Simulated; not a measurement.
Band offsets of CdS less GaSb at a (110) junction, both in the zinc blende type (CdS held in this type, which need not be the stable form) on the lattice of GaSb, plain interfaces, from a 7/7 superlattice relaxed at PBE. Every level ran on that geometry; hybrids on coarser meshes.

Methods: PBE (plane waves to 420 eV, PAW); HSE06 (plane waves to 420 eV, PAW); HSE06 with spin-orbit coupling (plane waves to 420 eV, PAW). Geometries and values that name no level are of the first. Values not marked SOC have no spin–orbit coupling. Its k-point mesh 7×5×1, Fermi–Dirac width 0.01 eV. HSE06 ran on meshes of its own (5×3×5, 4×3×1, 4×3×4); its edges and gaps are taken over the mesh and over extra points off it, mostly where PBE has its edges.

```csv
level,valence offset (eV),conduction offset (eV),alignment
HSE06,-1.77,-0.57,–
HSE06+SOC,-1.97,-0.54,type III
```

Q: Why is there no PBE row?

A: PBE closes the gap, or all but closes it, in a layer or in the superlattice, so band counts don't tell its edges and its line-up can't be trusted.
